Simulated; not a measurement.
Amorphous Si₁₈O₄₇B₄P₂, 71 atoms at 2.15 g/cm³, one PBE-relaxed geometry, zone centre. Methods: PBE, scalar-relativistic without spin-orbit coupling; r2SCAN, scalar-relativistic without spin-orbit coupling; HSE06, scalar-relativistic without spin-orbit coupling. Plane waves to 420 eV (r2SCAN 500 eV); exact exchange is cut at the cell's faces. At PBE the levels at the filled edge of the gap are localised (band-tail or defect states), and the nearest spread-out levels lie 5.5 eV apart at the zone centre. The higher rungs were started with moments on some atoms, which died out.

Preparation: random packing, a CHGNet melt and quench, and a DFT relaxation. O atoms were pushed apart under 1.9 Å during the dynamics, to hinder bonds among them. The hot cell started wider than the set density and was brought back towards it in steps. It is the lowest in DFT energy of 2 quenches. It is a model cell: composition and starting density were chosen by hand, and all elements were melted together. No dispersion term was used. Its density started from a set value of 2.15 and ended at 2.15 g/cm³. The simulated quench (nominally 320 K/ps over its main leg) is rapid and tends to freeze in more defects than a deposited or slowly cooled glass has. A cell of this size samples the disorder only roughly. The volume was held where the preparation left it, at a PBE pressure of 0.3 GPa. Stress components on the final sampling reach 2.5 GPa.

The relaxation ran on the zone centre alone. At PBE the level gap is 4.78 eV on a 2×2×2 Γ-centred mesh, and the spacing at the zone centre alone 4.78 eV.

### Question
What zone-centre spacing does r2SCAN give, roughly?

### Answer
5.44 eV (+0.66 eV against PBE).

### Question
What zone-centre spacing does HSE06 give, roughly?

### Answer
6.54 eV (+1.76 eV against PBE).

The highest filled and the lowest empty state spread over these numbers of atoms (participation numbers): PBE: 2.1 and 59.7; r2SCAN: 2.0 and 61.2; HSE06: 2.0 and 60.3.
